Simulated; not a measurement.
Input and output of a self-consistent single point for YSi2 (P1, 6 atoms in the cell) (unnamed code).

Level of theory: LDA (PW92), default PAW files made with PBE (plane waves; the unnamed code).

The change in words: lattice scaled by 0.98; kpoints.mp_grid.grid: 7 7 3 → 5 5 3; scf.occupations.width: 0.0073 Ry → 0.0037 Ry. Reference geometry:
```yaml
crystal:
  lattice:
    - [2.79853, -2.79733, 0.00000]
    - [2.79853, 2.79733, 0.00000]
    - [-2.69519, 0.00000, 7.29223]
  atoms:
    - { symbol: Y, position: [0.62884, 0.37776, 0.75686] }
    - { symbol: Y, position: [0.37446, 0.62554, 0.25000] }
    - { symbol: Si, position: [0.04299, 0.79141, 0.58513] }
    - { symbol: Si, position: [0.95701, 0.20859, 0.41487] }
    - { symbol: Si, position: [0.20859, 0.95701, 0.91487] }
    - { symbol: Si, position: [0.79141, 0.04299, 0.08513] }
```

Reference input (self-consistent single point, DFT, LDA (PW92), plane waves, default PAW files made with PBE): basis.ecutwfc = 30.9 Ry; kpoints.mp_grid.grid = 7 7 3; hamiltonian.xc = lda; hamiltonian.pseudopotentials = {kind: paw} (the program's default PAW files); scf.occupations.method = gaussian; scf.occupations.width = 0.0073 Ry. This run's input differs from it in these lines:

Unnamed-code input:
```diff
@@ -3,12 +3,12 @@
   lattice:
-    - [2.79853400, -2.79733300, 0.00000000]
-    - [2.79853400, 2.79733300, 0.00000000]
-    - [-2.69519100, 0.00000000, 7.29222600]
+    - [2.74256300, -2.74138600, 0.00000000]
+    - [2.74256300, 2.74138600, 0.00000000]
+    - [-2.64128700, 0.00000000, 7.14638100]
   atoms:
-    - { symbol: Y, position_ang: [0.77714134, -0.70235437, 5.51917229] }
-    - { symbol: Y, position_ang: [2.12473625, 0.70235437, 1.82305650] }
-    - { symbol: Si, position_ang: [0.75805966, 2.09357996, 4.26690020] }
-    - { symbol: Si, position_ang: [2.14381734, -2.09357996, 3.02532580] }
-    - { symbol: Si, position_ang: [0.79622184, 2.09357996, 6.67143880] }
-    - { symbol: Si, position_ang: [2.10565516, -2.09357996, 0.62078720] }
+    - { symbol: Y, position_ang: [0.76159833, -0.68830720, 5.40878848] }
+    - { symbol: Y, position_ang: [2.08224125, 0.68830720, 1.78659525] }
+    - { symbol: Si, position_ang: [0.74289830, 2.05170811, 4.18156191] }
+    - { symbol: Si, position_ang: [2.10094070, -2.05170811, 2.96481909] }
+    - { symbol: Si, position_ang: [0.78029720, 2.05170811, 6.53800959] }
+    - { symbol: Si, position_ang: [2.06354180, -2.05170811, 0.60837141] }
 basis:
@@ -16,3 +16,3 @@
 kpoints:
-  mp_grid: { grid: [7, 7, 3] }
+  mp_grid: { grid: [5, 5, 3] }
 hamiltonian:
@@ -21,3 +21,3 @@
 scf:
-  occupations: { method: gaussian, width: 0.0073 Ry }
+  occupations: { method: gaussian, width: 0.0037 Ry }
 output:
```

Output (repeated stretches shortened):

```
SCF iter   1: F=—  HF=-9929.516339 eV  |F-HF|=—  |Δ(HF+E_count)|=         —  Δρ=4.83e-3  dr2=1.46e-2  ethr=1.77e-3  ⟨swp⟩=6.4  Hψ=4999  notcnv=0  defer=1
all-band conjugate gradients solve this SCF's bands
preconditioner: auto → Kerker (q_TF=auto, 2.294 Å⁻¹)
SCF iter   2: F=—  HF=-9929.512591 eV  |F-HF|=—  |Δ(HF+E_count)|=   3.75e-3  Δρ=2.76e-3  dr2=5.25e-3  ethr=3.84e-5  ⟨swp⟩=1.3  Hψ=1387  notcnv=0  defer=3
SCF iter   3: F=—  HF=-9929.510971 eV  |F-HF|=—  |Δ(HF+E_count)|=   1.62e-3  Δρ=3.01e-4  dr2=9.34e-5  ethr=1.38e-5  ⟨swp⟩=2.7  Hψ=1642  notcnv=0  defer=3
SCF iter   4: F=—  HF=-9929.510941 eV  |F-HF|=—  |Δ(HF+E_count)|=   3.00e-5  Δρ=4.02e-5  dr2=1.90e-6  ethr=2.46e-7  ⟨swp⟩=2.9  Hψ=1351  notcnv=0  defer=3
SCF iter   5: F=—  HF=-9929.510940 eV  |F-HF|=—  |Δ(HF+E_count)|=   3.27e-7  Δρ=1.21e-5  dr2=2.20e-7  ethr=5.00e-9  ⟨swp⟩=2.3  Hψ=1605  notcnv=0  defer=3
SCF iter   6: F=-9929.510940 eV  HF=-9929.510940 eV  |F-HF|=5.71e-9  |Δ(HF+E_count)|=   3.91e-8  Δρ=2.76e-6  dr2=1.35e-8  ethr=2.63e-10  ⟨swp⟩=8.7  Hψ=4049  notcnv=0
SCF 1 converged in 6 iterations: F = -9929.510940 eV  dr2 = 1.35e-8
Free energy (F): -9929.510940 eV
Internal energy: -9929.504843 eV  (E = F + TS)
E sigma→0 (E₀):  -9929.507892 eV
Entropy (-TS):   -0.006097 eV (-1.016 meV/atom)
Fermi energy:    11.551696 eV
--- Forces (eV/Å), atoms counted from 1 ---
  atom   1  Y      0.03138732     0.01005179    -0.20921268
  atom   2  Y     -0.00937349    -0.00889416     0.02664709
  atom   3  Si    -0.00239591     0.01447540     0.19229096
  atom   4  Si    -0.00865386    -0.01456704    -0.10722811
  atom   5  Si    -0.00627461     0.02141251    -0.09947421
  atom   6  Si    -0.00468905    -0.02247868     0.19697613
--- Stress (GPa, compression-positive) ---
        3.514532       0.030810      -0.259738
        0.030810       3.086738      -0.014771
       -0.259738      -0.014771      -0.131876
  P = ⅓ Tr σ = 2.1565 GPa (21.565 kbar)
  The stress holds the Pulay correction. Without it, at fixed plane waves, as pw.x and ABINIT print it: P = 2.1236 GPa
```

The run converged in 6 iterations. Against the reference run the free energy falls by 2.9 meV/atom, the pressure goes from -3.58 to 2.16 GPa and the largest force moves little (0.208 to 0.212 eV/Å). These differences mix the compression with the coarser k-mesh and narrower smearing, which matter in a metal: the small energy change in particular isn't that of compression alone, and neither mesh is shown to be converged.

The starting cell comes from a database of computed structures (which also holds hypothetical and non-ambient phases and stackings), without a prior relaxation at this level. Its lattice was rescaled by up to half a per cent. One atom was moved a little off its site on purpose. For this run, on top of that: lattice scaled by 0.98. The unnamed code's pressure includes its estimate of the finite-basis (Pulay) stress.
